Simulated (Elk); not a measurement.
Short convergence ladders for Y (P-3m1, 2 atoms in the cell)

```yaml
crystal:
  lattice:
    - [1.81953, -3.15151, 0.00000]
    - [1.81953, 3.15151, 0.00000]
    - [0.00000, 0.00000, 5.71281]
  atoms:
    - { symbol: Y, position: [0.33333, 0.66667, 0.25875] }
    - { symbol: Y, position: [0.66667, 0.33333, 0.75000] }
```

Base method: PBE, all-electron FP-LAPW, Elk's shipped species files, default APW+lo basis (Elk 10.2.4).

Base settings: xctype = 20; rgkmax = 7; stype = 3; swidth = 0.00367493 Ha; ngridk = 5 5 3.

**The k-point mesh at a smearing width of 0.02 eV**

In this ladder: swidth = 0.000734986 Ha.

Only quantities that move along the ladder and can be compared are tabulated.

```tsv
ngridk	free energy less the last step's (meV/atom)
4 4 2	26.06
5 5 3	25.94
7 7 4	-6.34
9 9 5	0.19
11 11 7	0.62
14 14 8	-1.93
17 17 9	0.00
```

Coarsest ngridk that holds the free energy within 5 meV/atom of the last step, with all finer ones: 9 9 5; the step before is off by 6.3 meV/atom.

Two neighbours can agree and both be off: 4 4 2 and 5 5 3 differ by 0.12 meV/atom in the free energy, yet lie about 26 meV/atom from the last step.

**The k-point mesh at a smearing width of 0.3 eV**

In this ladder: swidth = 0.0110248 Ha.

Only quantities that move along the ladder and can be compared are tabulated.

```tsv
ngridk	free energy less the last step's (meV/atom)
4 4 2	8.17
5 5 3	2.24
7 7 4	-1.46
9 9 5	-0.33
11 11 7	-0.55
14 14 8	-0.41
17 17 9	0.00
```

Coarsest ngridk that holds the free energy within 2 meV/atom of the last step, with all finer ones: 7 7 4; the step before is off by 2.2 meV/atom.

**The width of Gaussian smearing**

In this ladder: stype = 0; ngridk = 8 8 5.

Narrow widths need finer meshes than wide ones, so the last steps can hold mesh noise.

Only quantities that move along the ladder and can be compared are tabulated; pressure and forces are left out, as mesh noise rules them at narrow widths.

| swidth | total energy (no entropy term) less the last step's (meV/atom) |
|---|---|
| 0.0367493 Ha | 323.81 |
| 0.0183747 Ha | 81.55 |
| 0.0110248 Ha | 32.78 |
| 0.00734986 Ha | 16.43 |
| 0.00367493 Ha | 3.90 |
| 0.00183747 Ha | 0.00 |

Widest swidth that holds the total energy (no entropy term) within 5 meV/atom: not settled: the last two steps still differ by 3.9 meV/atom, over half the tolerance, so the ladder does not show it.

On the base run: the starting cell has typed, rounded lattice constants, without a prior relaxation at this level. Its lattice was rescaled by up to half a per cent. One atom was moved a little off its site on purpose. Values depend on the basis (sphere radii, cutoffs, local orbitals), which need not be converged. Without a gap this mesh is coarse (it stands for a supercell whose shortest vector is 17 Å).

Left out of this page: 2 runs of the series outside the window shown, repeating another row's setting, or not comparable.
